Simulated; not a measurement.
**TiSi2 with two functionals, Ti → Ca**

The parent structure is TiSi$_{2}$ (space group Fddd, No. 70; a = 4.806 Å, b = 8.265 Å, c = 8.565 Å).

(Cell as relaxed with PBE.)

Levels (PAW, earlier PAW set): PBE (420 eV, no SOC); PBEsol (420 eV, scalar-relativistic without spin-orbit coupling).

Each level relaxes its own structure.

```csv
base,PBE,PBEsol
volume per atom,14.18 Å³,13.79 Å³
band gap,zero,zero
```

It is then changed as follows: Ca takes the place of Ti on all its sites; the structure is relaxed again.

```json
[
 {"quantity": "volume per atom", "PBE": "20.94 Å³", "PBEsol": "[?]"},
 {"quantity": "band gap", "PBE": "zero", "PBEsol": "[?]"}
]
```

Q: Given the PBE results, estimate those of PBEsol.

A: 
- volume per atom, PBEsol: 20.02 Å³
- band gap, PBEsol: zero

PBE's volume per atom lies 0.92 Å³ above PBEsol's (4.6 %); the two agree on the band gap. Neither level is exact; PBEsol is the comparison here, not a measurement.

No phonon test of stability was made. As relaxed here, CaSi2 is a hypothetical phase, not in the database extracts checked. The final runs are not spin-polarised.
